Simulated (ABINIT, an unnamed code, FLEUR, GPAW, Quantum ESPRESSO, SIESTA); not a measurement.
**One structure in several programs: CsBr (Pm-3m, 2 atoms in the cell)**

Self-consistent single point.

```yaml
crystal:
  lattice:
    - [4.29000, 0.00000, 0.00000]
    - [0.00000, 4.29000, 0.00000]
    - [0.00000, 0.00000, 4.29000]
  atoms:
    - { symbol: Cs, position: [0.00000, 0.00000, 0.00000] }
    - { symbol: Br, position: [0.50000, 0.50000, 0.50000] }
```

Shared settings, as the unnamed code writes them: kpoints.mp_grid.grid = 6 6 6; scf.occupations.method = fermi_dirac; scf.occupations.width = 0.01 eV. Potentials and cutoffs stand in the table.

```tsv
code	model	pressure (GPa)	gap on the mesh (eV)	cutoff
unnamed code	PBE, default PAW files	1.00	4.518	420 eV
Quantum ESPRESSO	PBE, SSSP 1.1.2 efficiency (PBE) pseudopotentials	0.95	4.519	40 Ry
SIESTA	GGA PBE, numerical atomic orbitals DZP, PseudoDojo PBE standard norm-conserving potentials (rewritten from UPF to PSML)	1.19	4.232	grid 300 Ry
ABINIT	PBE, PAW (JTH v2.0 PBE PAW)	0.91	4.505	21 Ha
FLEUR	PBE, all-electron FLAPW (FLEUR), scalar-relativistic valence	–	4.612	Kmax 3.8 1/bohr
GPAW	PBE, GPAW PAW datasets PBE (gpaw-data 1.0.1)	1.05	4.520	600 eV
```

A dash marks a value that a program does not give, or that is left out as unsure.

Gaps are read on the mesh.

The spread over the programs that give each value: pressure within 0.28 GPa; gap on the mesh within 0.380 eV.

SIESTA uses small atom-centred bases, whose incompleteness enters pressures, forces and empty levels differently from a plane-wave cutoff. FLEUR treats all electrons, but the usual bases taken here (sphere radii, linearisation, local orbitals, empty states) were not tested for convergence, so the values are no reference for the others. The unnamed code's pressure is given at a fixed set of plane waves, as the other plane-wave codes print theirs. In the gap, SIESTA (by 0.287) lies more than 0.12 eV from the median of the plane-wave programs.

On the base mesh (8 8 8) the same programs gave: the unnamed code pressure 1.00 GPa, gap on the mesh 4.518 eV; Quantum ESPRESSO pressure 0.95 GPa, gap on the mesh 4.519 eV; ABINIT pressure 0.91 GPa, gap on the mesh 4.505 eV; GPAW pressure 1.05 GPa, gap on the mesh 4.520 eV; FLEUR gap on the mesh 4.612 eV; SIESTA pressure 1.17 GPa, gap on the mesh 4.233 eV.

The starting cell has typed, rounded lattice constants, without a prior relaxation at this level.

Left out of this page: CP2K (on another mesh).

Keys are those of the unnamed code.
